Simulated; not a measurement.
**TiC, response to strain**

The parent structure is TiC in the rock salt structure (space group Fm-3m, No. 225; a = 4.3330 Å; relaxed with 0.1 eV smearing). Axes: x, y, z lie along the cube axes.

Strains are applied to the cell and any free atomic positions relax; under biaxial strain the out-of-plane vector relaxes too.

Level of theory: PBE/PAW, scalar-relativistic without spin-orbit coupling.

Before the change:

- Pressure: 0.0 GPa

The aim is a pressure between -28.2 GPa and -26.0 GPa. Which of these changes reaches it?
A) isotropic strain −1.24 %
B) isotropic strain +5.04 %
C) biaxial strain −1.78 %, plane normal [111]

B, isotropic strain +5.04 %. It gives -27.4 GPa; isotropic strain −1.24 % gives 10.1 GPa; biaxial strain −1.78 %, plane normal [111] gives 6.8 GPa. Changes not listed may reach it too

Relaxations started from symmetric cells, and stability against distortions was not tested. Competing phases were not computed, and the real material may leave this structure well within this range. The final runs are not spin-polarised.
